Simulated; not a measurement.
Take TlCl in the CsCl type structure (space group Pm-3m, No. 221; a = 3.9001 Å) as the base. Axes: x, y, z lie along the cube axes.

Calculations: PBE (plane waves to 420 eV, PAW, no spin-orbit coupling).

One thing is altered: every lattice vector is shortened by 1.00 %; the atoms relax in the strained cell.

Predict the stress tensor and what it implies for the stiffness.

Stress of the strained cell less that of the base (GPa, compression positive):
```
   0.72    0.00    0.00
   0.00    0.72    0.00
   0.00    0.00    0.72
```

Then B = −ΔP/(ΔV/V₀) with ΔV/V₀ = -0.0297 gives secant stiffness values (nonlinear terms included at this strain): B ≈ 24 GPa.

Stability against distortions was not tested.

The program is a quantum-chemistry and plane-wave code.
